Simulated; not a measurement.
An input (PBEsol-D3(BJ), PAW, 420 eV (spin-orbit coupling left out)):

Input:
```yaml
crystal:
  lattice:
    - [6.0176660953, -0.0000000001, -4.6229644825]
    - [-3.0088330476, 5.2114517101, 0]
    - [6.0176660953, -0.0000000001, 4.6229644825]
  atoms:
    - { symbol: Te, position: [0, 0, 0] }
    - { symbol: C, position: [0, 0.5, 0] }
    - { symbol: C, position: [0.25, 0, 0.25] }
    - { symbol: C, position: [0.25, 0.5, 0.25] }
    - { symbol: C, position: [0.5, 0, 0.5] }
    - { symbol: C, position: [0.5, 0.5, 0.5] }
    - { symbol: C, position: [0.75, 0, 0.75] }
    - { symbol: C, position: [0.75, 0.5, 0.75] }
    - { symbol: W, position: [0.9555818507, 0.3333333333, 0.2110848159] }
    - { symbol: W, position: [0.9555818507, 0.8333333333, 0.2110848159] }
    - { symbol: W, position: [0.2055818507, 0.3333333333, 0.4610848159] }
    - { symbol: W, position: [0.2055818507, 0.8333333333, 0.4610848159] }
    - { symbol: W, position: [0.4555818507, 0.3333333333, 0.7110848159] }
    - { symbol: W, position: [0.4555818507, 0.8333333333, 0.7110848159] }
    - { symbol: W, position: [0.7055818507, 0.3333333333, 0.9610848159] }
    - { symbol: W, position: [0.7055818507, 0.8333333333, 0.9610848159] }
    - { symbol: W, position: [0.7944181493, 0.1666666667, 0.5389151841] }
    - { symbol: W, position: [0.7944181493, 0.6666666667, 0.5389151841] }
    - { symbol: W, position: [0.0444181493, 0.1666666667, 0.7889151841] }
    - { symbol: W, position: [0.0444181493, 0.6666666667, 0.7889151841] }
    - { symbol: W, position: [0.2944181493, 0.1666666667, 0.0389151841] }
    - { symbol: W, position: [0.2944181493, 0.6666666667, 0.0389151841] }
    - { symbol: W, position: [0.5444181493, 0.1666666667, 0.2889151841] }
    - { symbol: W, position: [0.5444181493, 0.6666666667, 0.2889151841] }
basis: { ecutwfc: 420, ecutrho_ratio: 4, xc_grid: 2, fft_grid_basis: typed }
kpoints: { mp_grid: { grid: [7, 7, 7] } }
hamiltonian:
  xc: pbesol
  dispersion: d3bj
  pseudopotentials: { kind: paw }
scf: { occupations: { method: fermi_dirac, width: 0.05 }, convergence: { dr2_threshold: 0.0000000024 } }
relax: { f_tol: 0.02, max_steps: 45 }
output: { forces: true, stress: true }
checkpoint: { write: state.ck, write_every: 1000 }
```

Which set-up lines will the program print for symmetry, k-points, plane waves at Γ and bands?

Space group C2/m (ITA 12) with 4 operations, k-points 100 of 343, 5669 plane waves at Γ, 161 bands.

Te replaces one of the eight C atoms in a supercell of W₂C (ordered P-3m1 model). The cell stays fixed at that of the relaxed host, and only the atoms move. What is the final pressure?

25.73 GPa (compression positive).

The supercell is small and neutral, with no finite-size correction: defects see their images. Relaxations can't break the symmetry they start with, and stability was not tested.
